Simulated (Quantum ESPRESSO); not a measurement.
## Worked example: self-consistent single point of La2H5 (I4_1/amd, 14 atoms in the cell) in Quantum ESPRESSO

Method: PBEsol, GBRV 1.5 ultrasoft (PBESOL) pseudopotentials (plane waves; Quantum ESPRESSO).

This input was run:

```fortran
&control
   calculation = 'scf',
   prefix = 'pwscf',
   outdir = './out',
   pseudo_dir = './',
   tprnfor = .true.,
   tstress = .true.,
/
&system
   ibrav = 7,
   celldm(1) = 10.5511535360,
   celldm(3) = 2.029976197427,
   nat = 14,
   ntyp = 2,
   ecutwfc = 40,
   ecutrho = 200,
   occupations = 'smearing',
   smearing = 'cold',
   degauss = 0.0073499,
/
&electrons
   conv_thr = 1.0d-10,
   mixing_beta = 0.3,
/
ATOMIC_SPECIES
La   138.9055  la_pbesol_v1.uspp.F.UPF
H      1.0080  h_pbesol_v1.4.uspp.F.UPF
ATOMIC_POSITIONS crystal
La   -0.5000000000    0.0041900000    0.5041900000
La    0.0000000000    0.7541900000    0.7541900000
La    0.0000000000    0.2458100000    0.2458100000
La   -0.5000000000    0.4958100000    0.9958100000
H    -0.4808100000    0.6250000000    0.6058100000
H    -0.5191900000    0.3941900000    0.3750000000
H    -0.5191900000    0.1250000000    0.1441900000
H    -0.4808100000    0.8558100000    0.8750000000
H    -0.0191900000    0.6250000000    0.1441900000
H    -0.9808100000    0.8558100000    0.3750000000
H    -0.9808100000    0.1250000000    0.6058100000
H    -0.0191900000    0.3941900000    0.8750000000
H    -0.5000000000    0.2500000000    0.7500000000
H     0.0000000000    0.0000000000    0.0000000000
K_POINTS automatic
5 5 5  0 0 0
```

Output (repeated stretches shortened):

```
     G-vector sticks info
     --------------------
     sticks:   dense  smooth     PW     G-vecs:    dense   smooth      PW
     Sum        2007    1613    463                56981    40791    6339

     bravais-lattice index     =            7
     lattice parameter (alat)  =      10.5512  a.u.
     unit-cell volume          =    1192.2320 (a.u.)^3
     number of atoms/cell      =           14
     number of atomic types    =            2
     number of electrons       =        54.00
     number of Kohn-Sham states=           32
     kinetic-energy cutoff     =      40.0000  Ry
     charge density cutoff     =     200.0000  Ry
     scf convergence threshold =      1.0E-10
     mixing beta               =       0.3000
     number of iterations used =            8  plain     mixing
     Exchange-correlation= SLA  PW   PSX  PSC
                           (   1   4  10   8   0   0   0)

     crystal axes: (cart. coord. in units of alat)
               a(1) = (   0.500000  -0.500000   1.014988 )
               a(2) = (   0.500000   0.500000   1.014988 )
               a(3) = (  -0.500000  -0.500000   1.014988 )

     reciprocal axes: (cart. coord. in units 2 pi/alat)
               b(1) = (  1.000000 -1.000000  0.000000 )
               b(2) = (  0.000000  1.000000  0.492617 )
               b(3) = ( -1.000000  0.000000  0.492617 )

     ./la_pbesol_v1.uspp.F.UPF
     Pseudo is Ultrasoft + core correction, Zval = 11.0
     Using radial grid of  995 points,  8 beta functions with:
     Q(r) pseudized with  8 coefficients,  rinner =    1.700   1.700   1.700
                                                       1.700   1.700   1.700
                                                       1.700

     ./h_pbesol_v1.4.uspp.F.UPF
     Pseudo is Ultrasoft, Zval =  1.0
     Using radial grid of  615 points,  2 beta functions with:
     Q(r) pseudized with  8 coefficients,  rinner =    0.700

     atomic species   valence    mass     pseudopotential
     La               11.00   138.90550     La( 1.00)
     H                 1.00     1.00800     H ( 1.00)

     16 Sym. Ops., with inversion, found ( 8 have fractional translation)

   Cartesian axes

     site n.     atom                  positions (alat units)
         1        La     tau(   1) = (  -0.5000000   0.0000000   0.0085056  )
         2        La     tau(   2) = (   0.0000000   0.0000000   1.5309877  )
         3        La     tau(   3) = (   0.0000000   0.0000000   0.4989884  )
         4        La     tau(   4) = (  -0.5000000   0.0000000   1.0064825  )
         5        H      tau(   5) = (  -0.2308100   0.2500000   0.7612411  )
         6        H      tau(   6) = (  -0.2500000   0.2691900   0.2537470  )
         7        H      tau(   7) = (  -0.2691900   0.2500000  -0.2537470  )
         8        H      tau(   8) = (  -0.2500000   0.2308100   1.2687351  )
         9        H      tau(   9) = (   0.2308100   0.2500000   0.7612411  )
        10        H      tau(  10) = (  -0.2500000   0.7308100   0.2537470  )
        11        H      tau(  11) = (  -0.7308100   0.2500000  -0.2537470  )
        12        H      tau(  12) = (  -0.2500000  -0.2308100   1.2687351  )
        13        H      tau(  13) = (  -0.5000000   0.0000000   0.5074940  )
        14        H      tau(  14) = (   0.0000000   0.0000000   0.0000000  )

     number of k points=    18  Marzari-Vanderbilt smearing, width (Ry)=  0.0073
                       cart. coord. in units 2pi/alat
        k(    1) = (   0.0000000   0.0000000   0.0000000), wk =   0.0160000
        k(    2) = (  -0.2000000   0.0000000   0.0985233), wk =   0.1280000
        k(    3) = (  -0.4000000   0.0000000   0.1970466), wk =   0.1280000
   [... 15 lines left out ...]

     Dense  grid:    56981 G-vectors     FFT dimensions: (  60,  60,  60)

     Smooth grid:    40791 G-vectors     FFT dimensions: (  54,  60,  60)

     Initial potential from superposition of free atoms

     starting charge      53.8823, renormalised to      54.0000

     negative rho (up, down):  3.025E-01 0.000E+00

     Self-consistent Calculation

     iteration #  1     ecut=    40.00 Ry     beta= 0.30
     Davidson diagonalization with overlap
     ethr =  1.00E-02,  avg # of iterations =  2.0

     negative rho (up, down):  2.909E-01 0.000E+00

     total energy              =    -420.93153555 Ry
     estimated scf accuracy    <       0.59753595 Ry

     iteration #  2     ecut=    40.00 Ry     beta= 0.30
     Davidson diagonalization with overlap
     ethr =  1.11E-03,  avg # of iterations =  2.0

     negative rho (up, down):  2.665E-01 0.000E+00

     total energy              =    -420.84809351 Ry
     estimated scf accuracy    <       0.20169333 Ry

     iteration #  3     ecut=    40.00 Ry     beta= 0.30
     Davidson diagonalization with overlap
     ethr =  3.74E-04,  avg # of iterations =  4.1

     negative rho (up, down):  2.698E-01 0.000E+00

     total energy              =    -420.93794696 Ry
     estimated scf accuracy    <       0.03019452 Ry

   [... 12 blocks of this kind left out ...]

     iteration # 16     ecut=    40.00 Ry     beta= 0.30
     Davidson diagonalization with overlap
     ethr =  2.77E-12,  avg # of iterations =  3.7

     negative rho (up, down):  2.348E-01 0.000E+00

     total energy              =    -420.91629849 Ry
     estimated scf accuracy    <          7.4E-10 Ry

     iteration # 17     ecut=    40.00 Ry     beta= 0.30
     Davidson diagonalization with overlap
     ethr =  1.37E-12,  avg # of iterations =  4.2

     negative rho (up, down):  2.348E-01 0.000E+00

     End of self-consistent calculation

          k = 0.0000 0.0000 0.0000 (  5069 PWs)   bands (ev):

   -23.1548 -23.0057 -23.0011 -22.9995  -7.3939  -7.0817  -7.0817  -7.0676
    -7.0676  -6.7109  -6.7094  -6.6695  -6.6695  -6.3598  -6.3598  -6.3592
     2.6672   4.8799   4.9974   5.9150   5.9150   5.9631   5.9631   6.6685
     7.1191   7.4575   8.5775  10.5307  10.5908  10.5908  10.7636  10.7957

          k =-0.2000 0.0000 0.0985 (  5093 PWs)   bands (ev):

   -23.1370 -23.0109 -23.0085 -23.0048  -7.3195  -7.1861  -7.1259  -7.0457
    -6.9283  -6.7315  -6.6729  -6.6418  -6.6296  -6.5245  -6.4034  -6.3791
     3.0516   5.1217   5.1585   5.5348   5.6346   6.0290   6.2659   6.7571
     6.8298   6.9162   8.8167  10.6890  10.6944  11.0265  11.0718  11.1310

   [... 16 blocks of this kind left out ...]

     the Fermi energy is     9.9536 ev

!    total energy              =    -420.91629849 Ry
     estimated scf accuracy    <          1.0E-11 Ry
     smearing contrib. (-TS)   =      -0.00034600 Ry
     internal energy E=F+TS    =    -420.91595249 Ry

     The total energy is F=E-TS. E is the sum of the following terms:
     one-electron contribution =     -15.49568270 Ry
     hartree contribution      =      29.56476675 Ry
     xc contribution           =    -202.36252076 Ry
     ewald contribution        =    -232.62251577 Ry

     convergence has been achieved in  17 iterations

     negative rho (up, down):  2.348E-01 0.000E+00

     Forces acting on atoms (cartesian axes, Ry/au):

     atom    1 type  1   force =     0.00000000    0.00000000    0.00130015
     atom    2 type  1   force =    -0.00000000    0.00000000    0.00130015
     atom    3 type  1   force =     0.00000000    0.00000000   -0.00130015
     atom    4 type  1   force =    -0.00000000    0.00000000   -0.00130015
     atom    5 type  2   force =    -0.00087208   -0.00000000   -0.00000000
     atom    6 type  2   force =     0.00000000   -0.00087208   -0.00000000
     atom    7 type  2   force =     0.00087208    0.00000000    0.00000000
     atom    8 type  2   force =     0.00000000    0.00087208    0.00000000
     atom    9 type  2   force =     0.00087208   -0.00000000   -0.00000000
     atom   10 type  2   force =     0.00000000    0.00087208    0.00000000
     atom   11 type  2   force =    -0.00087208    0.00000000    0.00000000
     atom   12 type  2   force =     0.00000000   -0.00087208   -0.00000000
     atom   13 type  2   force =    -0.00000000    0.00000000    0.00000000
     atom   14 type  2   force =     0.00000000    0.00000000    0.00000000

     Total force =     0.003584     Total SCF correction =     0.000000

     negative rho (up, down):  2.348E-01 0.000E+00
          total   stress  (Ry/bohr**3)                   (kbar)     P=      -25.03
  -0.00017130   0.00000000   0.00000000          -25.20        0.00        0.00
   0.00000000  -0.00017130  -0.00000000            0.00      -25.20       -0.00
   0.00000000  -0.00000000  -0.00016782            0.00       -0.00      -24.69

   JOB DONE.
```

The run converged in 17 iterations.

The starting cell comes from a database of computed structures (which also holds hypothetical and non-ambient phases and stackings), without a prior relaxation at this level.

Cost on one core of a shared machine: roughly 3 min.
